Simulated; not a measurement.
# GaN (model structure, started from the GeS type, Fm-3m, No. 225, 8 atoms in the cell; like a known high-pressure phase): band gap by level of theory

No measured value is used here.

| level (code) | value (eV) | cell (Å³/atom) |
|---|---|---|
| LDA | ? | 9.14 |
| PBEsol+SOC | 0.55 (indirect) | 9.39 |
| r²SCAN+SOC | 1.15 (indirect) | 9.39 |
| r²SCAN+rVV10 | 1.19 (indirect) | 9.32 |

**Question.** Complete the blanks.

**Answer.** 
- LDA, value (eV): 0.59 (indirect)

Computed values are for a static lattice. Spin–orbit coupling is included only where a level's name says +SOC; with heavier elements it mostly lowers gaps and can invert bands.  PBEsol+SOC, r²SCAN+SOC, r²SCAN+rVV10: the gap is read on the k mesh or supercell of the run alone and can be too large. Values are at the level's own equilibrium cell; PBEsol+SOC at the PBEsol cell; r²SCAN+SOC at the PBEsol cell. Cutoffs and k meshes differ between the levels. The program's density-functional and Hartree–Fock values are scalar-relativistic unless marked +SOC, with PAW data made under PBE.

A model structure was made by putting elements into a prototype or built by hand; it is no filed structure, need not be a known phase, and can be a saddle point held by its symmetry.
